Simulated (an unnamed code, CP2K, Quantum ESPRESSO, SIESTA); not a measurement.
**Code comparison for ScCuO₂ (P6_3/mmc, 8 atoms in the cell)**

Self-consistent single point.

```xyz
8
Lattice="3.2214 0.0000 0.0000 -1.6107 2.7898 0.0000 0.0000 0.0000 11.3801" Properties=species:S:1:pos:R:3 pbc="T T T"
Sc     0.0000     0.0000     0.0000
Sc     0.0000     0.0000     5.6901
Cu     1.6107     0.9299     8.5351
Cu     0.0000     1.8599     2.8450
O      0.0000     1.8599     4.6697
O      1.6107     0.9299     6.7104
O      1.6107     0.9299    10.3598
O      0.0000     1.8599     1.0203
```

Shared settings, as the unnamed code writes them: kpoints.mp_grid.grid = 11 11 3; scf.occupations.method = fermi_dirac; scf.occupations.width = 0.05 eV. Potentials and cutoffs stand in the table.

| code | model | pressure (GPa) | largest force (eV/Å) | gap on the mesh (eV) | cutoff |
|---|---|---|---|---|---|
| unnamed code | PBEsol, PAW files made with PBE | -3.42 | 0.032 | 2.358 | 420 eV |
| Quantum ESPRESSO | PBEsol, GBRV 1.5 ultrasoft (PBESOL) pseudopotentials | -3.24 | 0.093 | 2.328 | 50 Ry |
| SIESTA | GGA PBEsol, numerical atomic orbitals DZP, PseudoDojo PBEsol standard norm-conserving potentials (rewritten from UPF to PSML) | -4.68 | 0.386 | 2.381 | grid 400 Ry |
| CP2K | PBEsol, GPW, DZVP-MOLOPT-SR-GTH basis, GTH-PBE potentials (GTH_POTENTIALS) | -1.30 | 0.370 | 2.339 | grid 600 Ry |

Gaps are read on the mesh.

The spread over the programs that give each value: pressure within 3.38 GPa; largest force within 0.354 eV/Å; gap on the mesh within 0.053 eV.

SIESTA and CP2K use small atom-centred bases, whose incompleteness enters pressures, forces and empty levels differently from a plane-wave cutoff. The unnamed code's pressure is given at a fixed set of plane waves, as the other plane-wave codes print theirs; with its correction for the finite basis it is -3.10 GPa (the shift of 0.32 GPa shows how far the cutoff is from converged). In the pressure, SIESTA (by 1.35) and CP2K (by 2.03) lie more than 1 GPa from the median of the plane-wave programs. In the force vectors, SIESTA (by 0.323) and CP2K (by 0.307) lie more than 0.08 eV/Å from the median of the plane-wave programs.

The starting cell comes from a database of computed structures (which also holds hypothetical and non-ambient phases and stackings), without a prior relaxation at this level.

Keys are those of the unnamed code.
